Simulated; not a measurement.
**Point defects in FeS2**

The parent structure is a 12-atom supercell of FeS2 (space group Pnnm, No. 58; a = 4.367 Å, b = 5.333 Å, c = 3.344 Å; non-magnetic) at its relaxed geometry.

One neutral defect a cell, atoms relaxed at fixed cell.

Level of theory: PBEsol (plane waves to 420 eV, PAW, without spin-orbit coupling).

| variant | largest displacement of a host atom from its site in the perfect cell | pressure |
|---|---|---|
| perfect supercell | – | 0.0 GPa |
| Fe interstitial (started 1.80 Å from the nearest host atom) | 0.26 Å | 16.8 GPa |
| Fe on a S site (antisite) | 0.07 Å | 1.2 GPa |
| S vacancy | ___ | ___ |
| Li interstitial (started 1.80 Å from the nearest host atom), symmetric start | 0.14 Å | 11.8 GPa |
| Zn on a Fe site | 0.13 Å | 12.3 GPa |

Question: Some entries are withheld; estimate them.

Answer: 
- S vacancy, largest displacement of a host atom from its site in the perfect cell: 0.24 Å
- S vacancy, pressure: -2.3 GPa

Other magnetic orders, which the real material may have, were not ruled out. The cell is small, so the values are those of an ordered compound at a high defect concentration; dilute-limit values will differ. The mesh was chosen for an insulator and is coarse for the gapless case. Defects with a symmetric start kept the site's symmetry and may sit on a saddle; the others started slightly shaken. Seeded moments were not kept for Fe interstitial (started 1.80 Å from the nearest host atom), the base, S vacancy and Li interstitial (started 1.80 Å from the nearest host atom) and more. Spin-polarised in the final run: Fe interstitial (started 1.80 Å from the nearest host atom), Fe on a S site (antisite), S vacancy, Li interstitial (started 1.80 Å from the nearest host atom) and Zn on a Fe site; the other runs are not.

The program is a first-principles code.
